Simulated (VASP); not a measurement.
**InAs: energy against strain**

InAs (zinc blende, F-43m, 29.587 Å³/atom at rest, cube axes along x, y and z) under a strain ε along a cube axis (axis z), the other axes held. PBE in VASP (plane waves, PAW), 480 eV, 10×10×10 Γ-centred mesh, Methfessel-Paxton smearing 0.10 eV; ions are relaxed within the symmetry of each cell.

Here s stands for strain and y for E less E0.

| strain (%) | E less E0 (meV/atom) |
|---|---|
| -3.00 | ? |
| -1.50 | 1.74 |
| -1.00 | 0.82 |
| -0.50 | 0.25 |
| 0.00 | 0.00 |
| 0.50 | 0.08 |
| 1.00 | 0.48 |
| 1.50 | 1.20 |

Fit y against s with a parabola, and predict the withheld value at s = -3.00.

Least squares gives y = 0.000 - 0.1764·s + 0.6529·s². Residuals (row less fit): 0.006, -0.009, -0.001, 0.000, 0.005, 0.003, -0.004; standard error 0.007 (degrees of freedom: 4). Twice the quadratic coefficient over the volume, 2 × 0.6529 meV × 10⁴ × 0.1602 / 29.587 Å³, is the elastic constant C11 = 71 ± 0.3 GPa. At the withheld row, y = 0.000 - 0.1764 × (-3.0) + 0.6529 × (-3.0)² = 6.405 meV/atom. The calculation gives 6.52 meV/atom, 0.115 meV/atom above the prediction (1.8 % of the range of y in the table). The row lies outside the fitted rows, so this is an extrapolation. From the scatter of the fitted rows alone, a prediction at this place has a standard error of 0.026 meV/atom, so the miss is 4.4 times that.

One order more, fitted to all 13 runs of the series, follows each within 0.01, so the miss is the next term of a smooth law. This level leaves no gap over 0.05 eV at strain -1.00, -0.50, 0.00, 0.50, 1.00, 1.50, where the mesh may be coarse. Rows are the converged runs of the series near zero and its far end; series whose fitted rows scatter by over a few per cent of the range, as at a crossing or softening among them, aren't shown in this form. Most that stay on the fit to the last digits aren't either.
